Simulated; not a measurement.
The parent structure is Ir in the fcc (Cu type) structure (space group Fm-3m, No. 225; a = 3.8716 Å; relaxed with 0.1 eV smearing). Axes: x, y, z lie along the cube axes.

All numbers come from PBE (PAW; 420 eV plane waves; no spin-orbit coupling).

Base values:

Pressure: 0.0 GPa

It is then changed as follows: compressive biaxial strain of 1.00 % in the plane normal to [001], as in epitaxy on a mismatched substrate; the out-of-plane cell vector and the atoms relax.

Question: How does this affect the pressure?

Answer: The pressure (mean of the normal stresses, compression positive) goes from zero to 4.4 GPa.

Question: What does the calculation give for the ratio −ε⊥/ε∥ after the change?

Answer: The ratio −ε⊥/ε∥ comes out as 0.80.

Question: What happens to the energy relative to the base?

Answer: The energy grows by 5.9 meV/atom.

Stability against distortions was not tested. The final runs are not spin-polarised.
